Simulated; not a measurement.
The reference is AgI in the rock salt structure (space group Fm-3m, No. 225; a = 6.031 Å; a model cell, its experimental status unchecked).

Levels (PAW): PBE-D3(BJ) (420 eV, without spin-orbit coupling); PBE+SOC (420 eV, spin-orbit coupling included).

Its gap is 0.55 eV with PBE-D3(BJ) and 0.31 eV with PBE+SOC.

The change: a hydrostatic pressure of 1.5 GPa.

With PBE-D3(BJ) the gap becomes 0.46 eV.

**Question.** If the PBE+SOC correction stayed the same, what would the PBE+SOC gap be, and what does the PBE+SOC run give?

**Answer.** A rigid correction of -0.24 eV gives 0.22 eV. The PBE+SOC run gives 0.22 eV, so the two effects roughly add.

Single points use the geometry relaxed with PBE-D3(BJ). The spin-orbit shifts are approximate. Spin-orbit coupling, missing from the scalar runs, can matter with I. Load acts through the strain it causes; cell and atoms are relaxed under it. No phonon test of stability was made. The base started in Pnma and relaxed to Fm-3m at this level. This is not the structure that AgI has at room temperature and ambient pressure. The zero or small gap of AgI under pressure 1.5 GPa can change with the level of theory.
